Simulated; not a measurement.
Start of a relaxation of Ga(N,P) alloy cell Ga8N7P (wurtzite start), prepared with a machine-learned potential:

```yaml
crystal:
  lattice:
    - [6.68106, 0.00000, 0.00000]
    - [0.00000, 5.75416, -0.00215]
    - [0.00000, -0.00202, 5.32226]
  atoms:
    - { symbol: Ga, position: [0.00000, 0.28016, 0.00831] }
    - { symbol: Ga, position: [0.50000, 0.34486, 0.00622] }
    - { symbol: Ga, position: [0.28358, 0.85439, 0.01232] }
    - { symbol: Ga, position: [0.71642, 0.85439, 0.01232] }
    - { symbol: Ga, position: [0.25539, 0.16930, 0.50297] }
    - { symbol: Ga, position: [0.74461, 0.16930, 0.50297] }
    - { symbol: Ga, position: [0.50000, 0.66639, 0.50305] }
    - { symbol: Ga, position: [0.00000, 0.66271, 0.43758] }
    - { symbol: N, position: [0.00000, 0.30655, 0.37542] }
    - { symbol: N, position: [0.50000, 0.34011, 0.37962] }
    - { symbol: N, position: [0.26405, 0.84184, 0.37826] }
    - { symbol: N, position: [0.73595, 0.84184, 0.37826] }
    - { symbol: N, position: [0.26478, 0.16855, 0.87705] }
    - { symbol: N, position: [0.73522, 0.16855, 0.87705] }
    - { symbol: N, position: [0.50000, 0.66719, 0.87503] }
    - { symbol: P, position: [0.00000, 0.66385, 0.88157] }
```

Computed with PBE (plane waves to 420 eV, PAW). Scalar-relativistic, without spin–orbit coupling. Its k-point mesh 3×4×4, Fermi–Dirac width 0.01 eV.

Held fixed: nothing of the cell; free forces relaxed under 0.03 eV/Å.

Question: What does it relax into, and how much energy is released?

Answer: The energy falls by 0.145 eV, and the end has space group Pm, which the start had and the run cannot lower.

```yaml
crystal:
  lattice:
    - [6.61610, 0.00000, 0.00000]
    - [0.00000, 5.71204, -0.00408]
    - [0.00000, -0.00378, 5.37889]
  atoms:
    - { symbol: Ga, position: [0.00000, 0.28808, 0.00937] }
    - { symbol: Ga, position: [0.50000, 0.34476, 0.00659] }
    - { symbol: Ga, position: [0.27757, 0.85004, 0.00955] }
    - { symbol: Ga, position: [0.72243, 0.85004, 0.00955] }
    - { symbol: Ga, position: [0.25317, 0.16717, 0.50680] }
    - { symbol: Ga, position: [0.74683, 0.16717, 0.50680] }
    - { symbol: Ga, position: [0.50000, 0.66716, 0.50673] }
    - { symbol: Ga, position: [0.00000, 0.66605, 0.44278] }
    - { symbol: N, position: [0.00000, 0.31649, 0.37593] }
    - { symbol: N, position: [0.50000, 0.33717, 0.38108] }
    - { symbol: N, position: [0.25991, 0.83929, 0.37509] }
    - { symbol: N, position: [0.74009, 0.83929, 0.37509] }
    - { symbol: N, position: [0.26193, 0.16865, 0.87858] }
    - { symbol: N, position: [0.73807, 0.16865, 0.87858] }
    - { symbol: N, position: [0.50000, 0.66667, 0.87608] }
    - { symbol: P, position: [0.00000, 0.66330, 0.86938] }
```
